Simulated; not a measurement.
Zone-centre phonon calculation of SrTl₂Pd (Cmcm, 8 atoms in the cell) at several settings

```yaml
crystal:
  lattice:
    - [2.24800, -5.50400, 0.00000]
    - [2.24800, 5.50400, 0.00000]
    - [0.00000, 0.00000, 8.14800]
  atoms:
    - { symbol: Tl, position: [0.85325, 0.14675, 0.55158] }
    - { symbol: Tl, position: [0.14675, 0.85325, 0.05158] }
    - { symbol: Tl, position: [0.14675, 0.85325, 0.44842] }
    - { symbol: Tl, position: [0.85325, 0.14675, 0.94842] }
    - { symbol: Pd, position: [0.71831, 0.28169, 0.25000] }
    - { symbol: Pd, position: [0.28169, 0.71831, 0.75000] }
    - { symbol: Sr, position: [0.56516, 0.43484, 0.75000] }
    - { symbol: Sr, position: [0.43484, 0.56516, 0.25000] }
```

Base: PBEsol, default PAW files made with PBE. Its settings: basis.ecutwfc = 420 eV; kpoints.mp_grid.grid = 6 6 3; hamiltonian.xc = pbesol; hamiltonian.pseudopotentials = {kind: paw} (the program's default PAW files); scf.occupations.method = cold; scf.occupations.width = 0.1 eV. Starting volume 25.20 Å³ per atom.

Each line gives the change from the base single point and the result:

- hamiltonian.xc: pbesol → lda; phonons.method: default → dfpt [DFT, LDA (PW92), plane waves, default PAW files made with PBE]: zone-centre frequencies (cm⁻¹; negative means imaginary) 0, 0, 0, 44, 52, 52, 54, 55, 67, 73, 76, 78, 79, 83, 89, 90, 91, 101, 107, 110, 110, 115, 116, 119.
- hamiltonian.xc: pbesol → lda; scf.convergence.dr2_threshold: default (1e-07 eV in the single point, 1e-11 eV in the phonon run above) → 0.0001 eV; phonons.method: default → dfpt [DFT, LDA (PW92), plane waves, default PAW files made with PBE]: zone-centre frequencies (cm⁻¹; negative means imaginary) 0, 0, 0, 44, 52, 52, 54, 55, 67, 73, 76, 78, 79, 83, 89, 90, 91, 101, 107, 110, 110, 115, 116, 119.

The starting cell comes from a database of published, mostly measured structures (it also holds non-ambient and calculated ones), without a prior relaxation at this level. Spin polarisation is off.

Frequencies belong to this unrelaxed cell. The compound comes out metallic, so there is no LO-TO splitting.

Left out of this page: 1 run of the series outside the window shown, repeating another row's setting, or not comparable.

Keys are those of the program.
